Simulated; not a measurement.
Effect of biaxial strain +2.38 %, plane normal [001], relaxed out of plane on Mg3Sb2

Start from Mg3Sb2 (space group P-3m1, No. 164; a = 4.569 Å, c = 7.250 Å). Axes: x lies along a and z along c of the hexagonal cell.

Modification: tensile biaxial strain of 2.38 % in the plane normal to [001], as in epitaxy on a mismatched substrate; the out-of-plane cell vector and the atoms relax.

Calculations: Kohn–Sham DFT with the r2SCAN functional, run with PAW and 500 eV plane waves, no SOC, earlier PAW set. k-mesh 12×12×7 (Γ-centred); smearing 0.05 eV (Fermi–Dirac).

```csv
quantity,base,changed,shift
volume per atom,26.21 Å³,27.14 Å³,+0.93 Å³
space group,P-3m1 (No. 164),P-3m1 (No. 164),–
"pressure (mean of the normal stresses, compression positive)",0.00 GPa,-1.59 GPa,-1.59 GPa
band gap,0.61 eV,0.41 eV,-0.20 eV
gap character,"indirect, Γ → K","indirect, Γ → k = (0, 0.417, -0.286) in the run's primitive reciprocal basis",–
smallest direct gap,1.78 eV,1.31 eV,-0.47 eV
width of the top valence band,2.59 eV,2.61 eV,+0.02 eV
hole mass,"0.084 mₑ along c, 1.1 mₑ across (at Γ)","0.082 mₑ out of plane, 0.88 mₑ in plane (at Γ)",–
"valence-band top at Γ (three highest levels, from the VBM)","0.00, -0.41, -0.41 eV","0.00, -0.64, -0.64 eV",–
out-of-plane strain,–,-1.20 %,–
ratio −ε⊥/ε∥,–,0.50,–
mean in-plane stress (compression positive),–,-2.4 GPa,–
```

With Sb present, leaving out spin-orbit coupling can change the band edges. Effective masses come from finite differences of ±0.01 Å⁻¹. No phonon test of stability was made.
